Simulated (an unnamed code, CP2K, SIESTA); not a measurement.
**One structure in several programs: ScCd₃ (P1, 8 atoms in the cell)**

Self-consistent single point, at a second geometry (atoms moved at random). First geometry:

```
ScCd3
1.0
    6.29508     0.00000     0.00000
   -3.14754     5.45170     0.00000
    0.00000     0.00000     4.80242
Sc Cd
2 6
Direct
  0.33333   0.66667   0.25000
  0.66667   0.33333   0.75000
  0.83410   0.66820   0.25000
  0.16590   0.33180   0.75000
  0.16590   0.83410   0.75000
  0.83410   0.16590   0.25000
  0.33180   0.16590   0.25000
  0.66820   0.83410   0.75000
```

Second geometry:
```
ScCd3
1.0
    6.29508     0.00000     0.00000
   -3.14754     5.45170     0.00000
    0.00000     0.00000     4.80242
Sc Cd
2 6
Cartesian
 -0.00902   3.56558   1.25770
  3.16893   1.81086   3.55101
  3.15860   3.73417   1.15563
  0.02883   1.81710   3.61149
 -1.58840   4.55065   3.69467
  4.77172   0.86238   1.14013
  1.46450   0.88856   1.17348
  1.59498   4.57749   3.62557
```

Shared settings, as the unnamed code writes them: kpoints.mp_grid.grid = 4 4 5; scf.occupations.method = fermi_dirac; scf.occupations.width = 0.136 eV. Potentials and cutoffs stand in the table.

| code | model | ΔF from the first geometry (meV/atom) | pressure (GPa) | largest force (eV/Å) | cutoff |
|---|---|---|---|---|---|
| unnamed code | PBEsol, PAW files made with PBE | 17.9 | -0.05 | 0.681 | default |
| CP2K | PBEsol, GPW, DZVP-MOLOPT-SR-GTH basis, GTH-PBE potentials (GTH_POTENTIALS) | 21.1 | 1.16 | 0.797 | grid 600 Ry |
| SIESTA | GGA PBEsol, numerical atomic orbitals DZP, PseudoDojo PBEsol standard norm-conserving potentials (rewritten from UPF to PSML) | 20.0 | -3.31 | 0.796 | grid 350 Ry |

Size of the force on each atom (eV/Å): Sizes of forces hide their directions.

```json
[
 {"code": "unnamed code", "Sc1": "0.391", "Sc2": "0.138", "Cd3": "0.681", "Cd4": "0.124", "Cd5": "0.564", "Cd6": "0.560", "Cd7": "0.666", "Cd8": "0.355"},
 {"code": "CP2K", "Sc1": "0.406", "Sc2": "0.143", "Cd3": "0.797", "Cd4": "0.177", "Cd5": "0.645", "Cd6": "0.669", "Cd7": "0.780", "Cd8": "0.426"},
 {"code": "SIESTA", "Sc1": "0.428", "Sc2": "0.145", "Cd3": "0.796", "Cd4": "0.160", "Cd5": "0.679", "Cd6": "0.647", "Cd7": "0.769", "Cd8": "0.396"}
]
```

The spread over the programs that give each value: ΔF from the first geometry within 3.2 meV/atom; pressure within 4.47 GPa; largest force within 0.116 eV/Å.

CP2K and SIESTA use small atom-centred bases, whose incompleteness enters pressures, forces and empty levels differently from a plane-wave cutoff. The unnamed code's pressure is given at a fixed set of plane waves, as the other plane-wave codes print theirs.

The starting cell comes from a database of computed structures (which also holds hypothetical and non-ambient phases and stackings), without a prior relaxation at this level. Its lattice was rescaled by a random factor within 2.5 % of one. For this run, on top of that: atoms moved at random.

Keys are those of the unnamed code.
